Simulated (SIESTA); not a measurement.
# A series of runs on a (001) slab of Al2Cu (cut from a parent of space group no. 140; 24 atoms in the cell)

```yaml
crystal:
  lattice:
    - [6.05958, 0.00000, 0.00000]
    - [0.00000, 6.05958, 0.00000]
    - [0.00000, 0.00000, 22.37460]
  atoms:
    - { symbol: Al, position: [0.15861, 0.34139, 0.47326] }
    - { symbol: Al, position: [0.84139, 0.65861, 0.47326] }
    - { symbol: Al, position: [0.15861, 0.65861, 0.36633] }
    - { symbol: Al, position: [0.84139, 0.34139, 0.36633] }
    - { symbol: Al, position: [0.65861, 0.84139, 0.36633] }
    - { symbol: Al, position: [0.34139, 0.15861, 0.36633] }
    - { symbol: Al, position: [0.65861, 0.15861, 0.47326] }
    - { symbol: Al, position: [0.34139, 0.84139, 0.47326] }
    - { symbol: Al, position: [0.15861, 0.34139, 0.68715] }
    - { symbol: Al, position: [0.84139, 0.65861, 0.68715] }
    - { symbol: Al, position: [0.15861, 0.65861, 0.58020] }
    - { symbol: Al, position: [0.84139, 0.34139, 0.58020] }
    - { symbol: Al, position: [0.65861, 0.84139, 0.58020] }
    - { symbol: Al, position: [0.34139, 0.15861, 0.58020] }
    - { symbol: Al, position: [0.65861, 0.15861, 0.68715] }
    - { symbol: Al, position: [0.34139, 0.84139, 0.68715] }
    - { symbol: Cu, position: [0.00000, 0.00000, 0.41979] }
    - { symbol: Cu, position: [0.00000, 0.00000, 0.31285] }
    - { symbol: Cu, position: [0.50000, 0.50000, 0.31285] }
    - { symbol: Cu, position: [0.50000, 0.50000, 0.41979] }
    - { symbol: Cu, position: [0.00000, 0.00000, 0.63367] }
    - { symbol: Cu, position: [0.00000, 0.00000, 0.52674] }
    - { symbol: Cu, position: [0.50000, 0.50000, 0.52674] }
    - { symbol: Cu, position: [0.50000, 0.50000, 0.63367] }
```

Base run A: GGA PBE, numerical atomic orbitals DZP, PseudoDojo PBE standard norm-conserving potentials (rewritten from UPF to PSML) run with SIESTA, self-consistent single point.

Its settings: XC.functional = GGA; XC.authors = PBE; potentials = PseudoDojo PBE standard; PAO.BasisSize = DZP; PAO.EnergyShift = 0.005 Ry; MeshCutoff = 350 Ry; kgrid.MonkhorstPack = 7 7 1; OccupationFunction = MP; OccupationMPOrder = 0; ElectronicTemperature = 1578.21 K; Slab.DipoleCorrection = vacuum; MaxSCFIterations = 150; SCF.Mixer.Method = Broyden; SCF.Mixer.Weight = 0.2; SCF.Mixer.History = 8; SCF.DM.Tolerance = 1.0E-04.

The starting cell comes from a database of computed structures (which also holds hypothetical and non-ambient phases and stackings), without a prior relaxation at this level. The slab is cut from that crystal, and its faces are unrelaxed. Its lattice was rescaled in the plane by a random factor within 2.5 % of one. Spin polarisation is off. Values carry the incompleteness of an atom-centred basis.

ΔF is the free energy per atom less that of run A. 

Runs:
- B: lattice scaled in the plane by 0.97
- C: lattice scaled in the plane by 0.97; MeshCutoff: 350 Ry → 210 Ry
- D: lattice scaled in the plane by 0.985
- E: lattice scaled in the plane by 0.985; MeshCutoff: 350 Ry → 210 Ry
- F: lattice scaled in the plane by 1.015
- G: lattice scaled in the plane by 1.015; MeshCutoff: 350 Ry → 210 Ry
- H: lattice scaled in the plane by 1.03
- I: lattice scaled in the plane by 1.03; MeshCutoff: 350 Ry → 210 Ry
- J: MeshCutoff: 350 Ry → 210 Ry

```tsv
run	ΔF (meV/atom)	largest force (eV/Å)
A	0.00	0.933
B	11.6	0.968
C	10.4	0.951
D	0.79	0.948
E	-0.38	0.933
F	8.2	0.909
G	6.8	0.891
H	24.9	0.888
I	24.0	0.866
J	-1.22	0.910
```

Run B against A: The free energy rises by 11.6 meV/atom and the largest force goes from 0.933 to 0.968 eV/Å.

Run H against A: The free energy goes up by 24.9 meV/atom and the largest force goes from 0.933 to 0.888 eV/Å.

Run D against A: The free energy is nearly the same (within 1 meV/atom) and the largest force goes from 0.933 to 0.948 eV/Å.
